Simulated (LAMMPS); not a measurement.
MD of Ni (fcc) with 90 % of Ni sites Al at zero pressure over temperature, 4000 atoms; each row names its start.

Computed with classical MD, pair style eam/alloy, file NiAlH_jea.eam.alloy (LAMMPS).

```
T (K), start                                state                    volume                  enthalpy  first peak of g(r), Al-Ni  coordination number of Al by Ni                        D(Al)                        D(Ni)          viscosity
------------  -----------------------------------  ------------------------  ------------------------  -------------------------  -------------------------------  ---------------------------  ---------------------------  -----------------
300, crystal  crystal; no diffusion seen in 30 ps  15.8634 ± 0.0008 Å³/atom  -3.4830 ± 0.0001 eV/atom         2.65 Å, height 5.6         1.20 (counted to 3.42 Å)                            -                            -                  -
710, crystal                               liquid  18.0040 ± 0.0010 Å³/atom  -3.3299 ± 0.0002 eV/atom         2.53 Å, height 4.5         1.00 (counted to 3.46 Å)  (4.95 ± 0.04) × 10^-5 cm²/s    (2.3 ± 0.2) × 10^-5 cm²/s                  -
960, melt                                  liquid    18.370 ± 0.001 Å³/atom  -3.2557 ± 0.0003 eV/atom         2.51 Å, height 3.9         1.03 (counted to 3.54 Å)    (9.7 ± 0.2) × 10^-5 cm²/s    (5.7 ± 0.3) × 10^-5 cm²/s  0.89 ± 0.06 mPa s
1160, melt                                 liquid    18.620 ± 0.002 Å³/atom  -3.2010 ± 0.0003 eV/atom         2.49 Å, height 3.6         1.01 (counted to 3.50 Å)  (1.26 ± 0.02) × 10^-4 cm²/s    (8.9 ± 0.3) × 10^-5 cm²/s  0.66 ± 0.02 mPa s
1420, melt                                 liquid    18.915 ± 0.002 Å³/atom  -3.1332 ± 0.0002 eV/atom         2.51 Å, height 3.3         1.04 (counted to 3.58 Å)  (1.69 ± 0.02) × 10^-4 cm²/s  (1.28 ± 0.06) × 10^-4 cm²/s                  -
```

Caution (row 300, crystal): the random arrangement on this lattice is imposed, and need not be a phase that exists in equilibrium.

Caution (rows 710, crystal; 960, melt; 1160, melt; 1420, melt): a run this short can hold a crystal over, or a liquid under, the potential's own melting point, which these runs don't give.

States go by the mean squared displacement: a species diffuses where it passes 1.5 Å², still rises and gives D over 1e-6 cm²/s; a crystal has left its structure where atoms lie 0.35 Å off their sites on average or a cubic box changes its shape by 3 %, or the axial ratios of another lie 8 % off the starting cell's, which the potential's own relaxation can also do.

Errors of D are the spread over four groups of atoms in one short run; a floor of about 5 %, a picked value, is safer.

Uncertainties are statistical and leave out the potential's own error.
